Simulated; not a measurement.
Surface energy of the (31-40) surface of hcp Be in its 1x1 cell, outermost plane spacing 0.18 Å in the ideal cut, worked from total energies, which count from the potentials' own zero.

Method: PBE (plane waves to 420 eV, PAW).

Set-up: 40 atoms, 10.5 Å thick at the start; mesh 11x5x1; 0.1 eV smearing; dipole correction on; all atoms relaxed; held to the start's symmetry, so lower structures may exist; no spin, no spin-orbit, no U.

| quantity | value |
|---|---|
| slab, Be40 | -3701.9645 eV |
| bulk cell, Be2, on the slab's in-plane mesh | -185.5273 eV |
| area of one face | 29.103 Å² |

What surface energy follows, as the mean over the slab's two faces?

the slab holds N = 20 bulk cells, so E(slab) − N·E(bulk) = 8.581 eV. Divided by 2A = 58.21 Å² this is 147.4 meV/Å², and with 1 eV/Å² = 16.02 J/m², γ = 2.36 J/m².
